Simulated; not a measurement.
Seebeck coefficient (μV/K, mean over directions) of n-type La2O3 (P-3m1) against carrier density, PBEsol with spin-orbit coupling, rigid bands run with an electronic-structure code. Computed gap 3.76 eV; densities at which minority carriers matter at this gap, or further valleys turn the trend, are left out. Conductivity mass 1.68 mₑ (harmonic mean over directions), N_c = 2.0e20 cm⁻³ at 300 K.

| electron density | 300 K | 500 K |
|---|---|---|
| 1e16 cm⁻³ | -1088 | ? |
| 1e17 cm⁻³ | ? | -950 |
| 1e18 cm⁻³ | -691 | -751 |
| 3e18 cm⁻³ | ? | -657 |
| 1e19 cm⁻³ | -493 | -553 |
| 3e19 cm⁻³ | -399 | -459 |
| 1e20 cm⁻³ | -299 | -356 |
| 3e20 cm⁻³ | -211 | -263 |
| 1e21 cm⁻³ | -123 | -166 |

Fill in the missing entries.


- 1e16 cm⁻³, 500 K: -1148
- 1e17 cm⁻³, 300 K: -889
- 3e18 cm⁻³, 300 K: -596

Rigid bands with a gap fixed in temperature, one relaxation time for all states, no polarons or phonon drag, and whether or not such doping can be reached.
